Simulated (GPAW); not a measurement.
# Short convergence ladders for the (111) slab of Pb (cut from a parent of space group no. 225; 2 atoms in the cell)

```xyz
2
Lattice="3.4897 0.0000 0.0000 1.7448 3.0221 0.0000 0.0000 0.0000 16.8493" Properties=species:S:1:pos:R:3 pbc="T T T"
Pb     3.4897     2.0148     7.0000
Pb     0.0000     0.0000     9.8493
```

Base method: PBE, GPAW PAW datasets PBE (gpaw-data 1.0.1) (plane waves; GPAW).

Base settings: mode = pw; ecut = 550 eV; xc = PBE; kpts = 5 5 1; mesh shift (steps) = 0 0 0; occupations.name = methfessel-paxton; occupations.width = 0.1 eV; occupations.order = 0; nbands = -6; convergence.density = 1e-05 e/electron.

The count of work is k-points × plane waves × bands × iterations; it is no time. Core times come from one kind of shared machine, to one figure; runs under 30 s give none.

**The vacuum**

The mesh stays at the base's, so the ladder's end is converged at best in this setting alone.

Only quantities that move along the ladder and can be compared are tabulated.

| vacuum between outermost atoms (Å) | free energy less the last step's (meV/atom) | largest difference of a force vector from the last step's (eV/Å) | count of work / last |
|---|---|---|---|
| 3.0 | -80.03 | 0.760 | 0.14 |
| 4.0 | -207.85 | 1.293 | 0.17 |
| 5.0 | -95.79 | 0.384 | 0.28 |
| 6.0 | -40.12 | 0.112 | 0.30 |
| 7.0 | -15.00 | 0.043 | 0.32 |
| 8.0 | -5.17 | 0.017 | 0.47 |
| 10.0 | -0.48 | 0.007 | 0.48 |
| 12.0 | -0.02 | 0.004 | 0.45 |
| 14.0 | 0.04 | 0.002 | 0.67 |
| 17.0 | 0.01 | 0.004 | 0.56 |
| 20.0 | 0.02 | 0.003 | 0.72 |
| 25.0 | 0.02 | 0.004 | 1.1 |
| 30.0 | 0.00 | 0.000 | 1.0 |

Smallest vacuum between outermost atoms (Å) that holds the forces within 0.02 eV/Å of the last step, with all finer ones: 8.0; the step before is off by 0.043 eV/Å.

Smallest vacuum between outermost atoms (Å) that holds the free energy within 2 meV/atom of the last step, with all finer ones: 10.0; the step before is off by 5.2 meV/atom.

**The k-point mesh**

Only quantities that move along the ladder and can be compared are tabulated.

```csv
kpts,free energy less the last step's (meV/atom),largest difference of a force vector from the last step's (eV/Å),count of work / last,core time / last (rough)
2 2 1,-1180.94,1.024,0.031,–
3 3 1,206.29,0.965,0.044,–
4 4 1,92.88,0.223,0.040,0.10
5 5 1,46.44,0.220,0.069,0.1
6 6 1,32.19,0.173,0.079,–
7 7 1,-8.92,0.086,0.11,0.2
8 8 1,-7.51,0.050,0.13,0.2
9 9 1,-14.07,0.203,0.14,0.3
11 11 1,5.57,0.051,0.22,0.3
13 13 1,-4.33,0.006,0.30,0.6
15 15 1,3.34,0.155,0.33,0.4
17 17 1,-1.22,0.002,0.51,0.6
20 20 1,-0.32,0.040,0.55,0.6
24 24 1,-1.87,0.032,0.71,0.9
28 28 1,0.00,0.000,1.0,1
```

Coarsest kpts that holds the free energy within 5 meV/atom of the last step, with all finer ones: 13 13 1, at 0.30 of the last step's count of work; the step before is off by 5.6 meV/atom.

Coarsest kpts that holds the forces within 0.02 eV/Å: not settled: the last two steps still differ by 0.032 eV/Å, over half the tolerance, so the ladder does not show it.

**The plane-wave cutoff**

The mesh stays at the base's, so the ladder's end is converged at best in this setting alone.

Only quantities that move along the ladder and can be compared are tabulated.

| ecut | free energy less the last step's (meV/atom) | largest difference of a force vector from the last step's (eV/Å) | count of work / last | core time / last (rough) |
|---|---|---|---|---|
| 275 eV | 684.81 | 0.019 | 0.11 | – |
| 330 eV | 331.92 | 0.002 | 0.16 | – |
| 385 eV | 115.06 | 0.001 | 0.19 | – |
| 470 eV | 12.46 | 0.001 | 0.27 | – |
| 550 eV | 0.77 | 0.001 | 0.37 | 0.4 |
| 660 eV | 0.17 | 0.001 | 0.44 | 0.5 |
| 825 eV | 0.04 | 0.000 | 0.61 | 0.4 |
| 1100 eV | 0.00 | 0.000 | 1.0 | 1 |

Coarsest ecut that holds the free energy within 2 meV/atom of the last step, with all finer ones: 550 eV, at 0.37 of the last step's count of work and about 0.4 of the last step's time; the step before is off by 12 meV/atom.

Coarsest ecut that holds the forces within 0.01 eV/Å of the last step, with all finer ones: 330 eV, at 0.16 of the last step's count of work; the step before is off by 0.019 eV/Å.

On the base run: the starting cell has typed, rounded lattice constants, without a prior relaxation at this level. The slab is cut from that crystal, and its faces are unrelaxed. Its lattice was rescaled by up to half a per cent. Without a gap this mesh is coarse (it stands for a supercell whose shortest in-plane vector is 17 Å).

Left out of this page: 1 run of the series outside the window shown, repeating another row's setting, or not comparable.
